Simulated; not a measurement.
**A computed series for K: point defects**

Take a 12-atom supercell of K in the bcc (W type) structure (space group Im-3m, No. 229) at its relaxed geometry as the base.

```xyz
12
Lattice="-5.2124 5.2124 5.2124 5.2124 -5.2124 5.2124 7.8185 7.8185 -2.6062" Properties=species:S:1:pos:R:3 pbc="T T T"
K      0.0000     0.0000     0.0000
K      2.6062    -2.6062     2.6062
K     -2.6062     2.6062     2.6062
K      0.0000     0.0000     5.2124
K      2.6062     2.6062     2.6062
K      5.2124     5.2124     0.0000
K      5.2124     0.0000     5.2124
K      7.8185     2.6062     2.6062
K      0.0000     5.2124     5.2124
K      2.6062     7.8185     2.6062
K      2.6062     2.6062     7.8185
K      5.2124     5.2124     5.2124
```

One neutral defect a cell, atoms relaxed at fixed cell.

Computed with PBEsol, scalar-relativistic without spin-orbit coupling, earlier PAW set.

```csv
case,pressure,largest displacement of a host atom from its site in the perfect cell
perfect supercell,0.0 GPa,–
H interstitial (started 2.63 Å from the nearest host atom),0.0 GPa,0.52 Å
"Li interstitial (started 2.63 Å from the nearest host atom), symmetric start",0.2 GPa,1.77 Å
Li interstitial (started 2.75 Å from the nearest host atom),0.2 GPa,0.83 Å
Rb on a K site,0.1 GPa,0.06 Å
"Cs on a K site, symmetric start",0.2 GPa,0.11 Å
```

The cell is small, so the values are those of an ordered compound at a high defect concentration; dilute-limit values will differ. Defects with a symmetric start kept the site's symmetry and may sit on a saddle; the others started slightly shaken. All final runs are without spin polarisation.
